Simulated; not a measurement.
## Zone-centre phonon calculation of MoS₂ (P1, 3 atoms in the cell) at several settings

```
MoS2
1.0
    1.59215     0.91923     6.48210
   -1.59215     0.91923     6.48210
    0.00000    -1.83846     6.48210
Mo S
1 2
Direct
  0.00865   0.00465   0.98632
  0.43385   0.39638   0.41107
  0.22351   0.26499   0.26863
```

Base: PBEsol, PAW files made with PBE. Its settings: kpoints.mp_grid.grid = 10 10 10; hamiltonian.xc = pbesol; hamiltonian.pseudopotentials = {kind: paw} (an earlier, softer set of the program's PAW files); scf.occupations.method = fixed. Starting volume 18.97 Å³ per atom.

Each line gives the change from the base single point and the result:

- phonons.method: default → dfpt; phonons.dielectric: default → true; phonons.rigid_motions: default → translations: zone-centre frequencies (cm⁻¹; negative means imaginary) 0, 0, 0, 253, 279, 361, 365, 401, 457; ε∞ at this k-point mesh, which may be far from converged in small-gap cells (xx, yy, zz) 14.6, 15.1, 5.38; Born charges at this mesh (mean of the diagonal, e) Mo -0.86, S 0.42, S 0.44.
- scf.convergence.dr2_threshold: default (1e-07 eV) → 0.0001 eV; phonons.method: default → dfpt; phonons.dielectric: default → true; phonons.rigid_motions: default → translations: zone-centre frequencies (cm⁻¹; negative means imaginary) 0, 0, 0, 253, 279, 361, 365, 401, 457; ε∞ at this k-point mesh, which may be far from converged in small-gap cells (xx, yy, zz) 14.6, 15.1, 5.38; Born charges at this mesh (mean of the diagonal, e) Mo -0.86, S 0.42, S 0.44.
- hamiltonian.xc: pbesol → lda; phonons.method: default → dfpt; phonons.dielectric: default → true; phonons.rigid_motions: default → translations [DFT, LDA (PW92), plane waves, PAW files made with PBE]: zone-centre frequencies (cm⁻¹; negative means imaginary) 0, 0, 0, 251, 276, 359, 362, 397, 452; ε∞ at this k-point mesh, which may be far from converged in small-gap cells (xx, yy, zz) 14.7, 15.2, 5.50; Born charges at this mesh (mean of the diagonal, e) Mo -0.87, S 0.42, S 0.45.

The starting cell comes from a database of computed structures (which also holds hypothetical and non-ambient phases and stackings), without a prior relaxation at this level. Its atoms were displaced at random from the sites of space group no. 160. In the base run, with a pressure of about -4 GPa the cell is away from its equilibrium volume at this level. In the base run, forces exceed 1 eV/Å.

Frequencies and response belong to this unrelaxed cell.

Keys are those of the program.
